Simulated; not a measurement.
```xyz
32
Lattice="3.3711 0.0000 0.0000 0.0000 4.7682 0.0000 0.0000 0.0000 26.9872" Properties=species:S:1:pos:R:3 pbc="T T T"
Ca     0.0000     0.0000    -0.0307
O      0.0000     2.3841     0.0539
Ca     1.6856     2.3841     1.7488
O      1.6856     0.0000     1.6643
Cd     0.0000     0.0000     3.3859
O      0.0000     2.3841     3.4060
Cd     1.6856     2.3841     5.0891
O      1.6856     0.0000     5.0707
Cd     0.0000     0.0000     6.7638
O      0.0000     2.3841     6.7724
Cd     1.6856     2.3841     8.4559
O      1.6856     0.0000     8.4506
Cd     0.0000     0.0000    10.1372
O      0.0000     2.3841    10.1410
Cd     1.6856     2.3841    11.8253
O      1.6856     0.0000    11.8236
Cd     0.0000     0.0000    13.5091
O      0.0000     2.3841    13.5108
Cd     1.6856     2.3841    15.1962
O      1.6856     0.0000    15.1945
Cd     0.0000     0.0000    16.8800
O      0.0000     2.3841    16.8817
Cd     1.6856     2.3841    18.5681
O      1.6856     0.0000    18.5643
Cd     0.0000     0.0000    20.2495
O      0.0000     2.3841    20.2547
Cd     1.6856     2.3841    21.9415
O      1.6856     0.0000    21.9329
Cd     0.0000     0.0000    23.6162
O      0.0000     2.3841    23.6346
Cd     1.6856     2.3841    25.3194
O      1.6856     0.0000    25.2993
```

The numbers are results of PBE (plane waves to 420 eV, PAW), not measurements. Spin–orbit coupling is left out; PBE gaps are too small against experiment. Its k-point mesh 9×7×1, Fermi–Dirac width 0.01 eV.

Problem. This cell holds two materials in layers. Name them, and give its gap.

Solution. A (110) superlattice of 2 layers of CaO and 14 of CdO (both in the rock salt type), in-plane lattice that of CdO; the cell holds Ca2O16Cd14.
The strain of bulk CaO held on this lattice, in plane and along the normal comes out as -1.32 %, then +0.74 %. The PBE gap of the superlattice over the mesh and listed points off it comes out as closed, bands overlapping by 0.1 eV, a closing that PBE's small gaps can cause.
